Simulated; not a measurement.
```
CELL_PARAMETERS angstrom
      4.52692     0.00000     0.00000
      0.00000     4.52692     0.00000
      0.00000     0.00000     4.52692
ATOMIC_POSITIONS crystal
  Lu 0.00000 0.00000 0.00000
  In 0.50000 0.00000 0.50000
  In 0.00000 0.50000 0.50000
  In 0.50000 0.50000 0.00000
```

Computed with PBEsol, DFPT electron-phonon coupling, linearised Boltzmann equation (plane waves, PAW, scalar-relativistic). How the cell was made: relaxed with this functional, without spin-orbit coupling.

**Question.** Predict the intrinsic resistivity at 300 K.

**Answer.** 11.7 μΩ·cm.

A metal at this level (no band gap). Only scattering by harmonic phonons is included (no impurities, grain boundaries, electron-electron scattering or thermal expansion). Spin-orbit coupling is left out, which matters with elements this heavy. Halving the electron mesh (20x20x20) moves the resistivity by up to 5 % at 300 K. Smearing 0.20 eV; phonons on a 3x3x3 q mesh, which this run doesn't test.

Formula and space group known from diffraction (Crystallography Open Database), not checked to be the room-temperature form: LuIn3 (Pm-3m).
